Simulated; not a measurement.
MgH2 (rutile type), cell Mg24H48, at 300 K and a fixed volume of 10.28 Å³/atom (total pressure 1.0 GPa in the classical run, on this k-sampling). Computed with PBE (plane waves, PAW). k-points: Γ only. The nuclei were sampled twice by Langevin dynamics: as classical particles (1.8 ps), and as quantum particles by path-integral MD with a ring of 8 beads (0.8 ps). The classical run's thermal shifts were scaled from its mean of 302 K to the target. k_BT = 25.9 meV.

```csv
quantity,classical nuclei,quantum nuclei
kinetic energy of the nuclei (meV/atom),39,(withheld)
potential energy above the static lattice (meV/atom),39,(withheld)
pressure above the static lattice's (GPa),0.89 ± 0.02,(withheld)
U_iso of H (mean-square displacement along one axis),(withheld),(withheld)
U_iso of Mg (mean-square displacement along one axis),(withheld),(withheld)
H-Mg bond: mean and spread (Å),(withheld),(withheld)
shift of the gap at the cell's Γ point from the static lattice (meV),(withheld),(withheld)
```

Problem. What belongs in the gaps?

Solution. 
- kinetic energy of the nuclei (meV/atom), quantum nuclei: 76
- potential energy above the static lattice (meV/atom), quantum nuclei: 76 ± 1
- pressure above the static lattice's (GPa), quantum nuclei: 1.97 ± 0.01
- U_iso of H (mean-square displacement along one axis), classical nuclei: 0.014 Å²
- U_iso of H (mean-square displacement along one axis), quantum nuclei: 0.024 Å²
- U_iso of Mg (mean-square displacement along one axis), classical nuclei: 0.0078 Å²
- U_iso of Mg (mean-square displacement along one axis), quantum nuclei: 0.0085 Å²
- H-Mg bond: mean and spread (Å), classical nuclei: 1.967, 0.094
- H-Mg bond: mean and spread (Å), quantum nuclei: 1.973, 0.136
- shift of the gap at the cell's Γ point from the static lattice (meV), classical nuclei: -650
- shift of the gap at the cell's Γ point from the static lattice (meV), quantum nuclei: -960
